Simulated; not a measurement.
# (CdO)n/(ZnS)m (10-10) superlattices, wurtzite type

Atoms and period relaxed at a fixed in-plane lattice; gaps on the mesh and listed points alone, so those of 0.10 eV or less may close between these points and don't show a trend. Materials are held in the type named, stable or not.

Calculation: PBE (plane waves to 420 eV, PAW). Scalar-relativistic, without spin–orbit coupling; PBE gaps are too small against experiment.

```tsv
n/m	in-plane lattice	period (Å)	PBE gap (eV)
(1) 1/7	CdO	27.74	0.94
(2) 3/3	CdO	20.01	0.00
(3) 4/2	CdO	19.68	0.10
(4) 4/4	CdO	26.70	0.08
(5) 5/3	CdO	?	0.10
(6) 4/4	ZnS	24.90	0.04
```

Problem. Some entries are withheld; supply them.

Solution. 
- (5) 5/3, period (Å): 26.37
